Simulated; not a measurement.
We consider AlB2-type TiB2, described by RPBE (plane waves, PAW).

Run with plane-wave cutoff 520 eV, 24×24×20 k mesh (along the axes of the cell as run), Fermi–Dirac smearing 0.053 eV (set by the program), no spin polarisation, scalar-relativistic PAW data made under PBE.

Cell (relaxed at this level):

```xyz
3
Lattice="3.0488 0.0000 0.0000 -1.5244 2.6404 0.0000 0.0000 0.0000 3.2477" Properties=species:S:1:pos:R:3 pbc="T T T"
Ti     0.0000     0.0000     0.0000
B      1.5244     0.8801     1.6239
B      0.0000     1.7602     1.6239
```

**Question.** Give the computed elastic constant C11, Poisson ratio, elastic constant C33, Voigt–Reuss–Hill bulk modulus, elastic constant C12, elastic constant C13, elastic constant C44 and elastic constant C66.

**Answer.** 
- elastic constant C11 = 628 GPa
- Poisson ratio = 0.118
- elastic constant C33 = 433 GPa
- Voigt–Reuss–Hill bulk modulus = 242 GPa
- elastic constant C12 = 64.3 GPa
- elastic constant C13 = 94.9 GPa
- elastic constant C44 = 246 GPa
- elastic constant C66 = 282 GPa

Measured, for comparison: elastic constant C11 660 GPa, elastic constant C33 432 GPa, elastic constant C12 48 GPa, elastic constant C13 93 GPa, elastic constant C44 260 GPa (temperature not stated, not corrected to a static lattice; as tabulated in Liu et al. (2023), arXiv:2002.00005). Computed (rounded) less measured: elastic constant C11 -5 %, elastic constant C33 +0.2 %, elastic constant C12 +34 %, elastic constant C13 +2 %, elastic constant C44 -5 %. A static lattice is as a rule a little smaller and stiffer than an uncorrected measurement, which narrows the difference in the elastic constant C13 and would widen misses of the other sign.

Elastic constants are with the ions relaxed.

The program is a code for electronic structure.
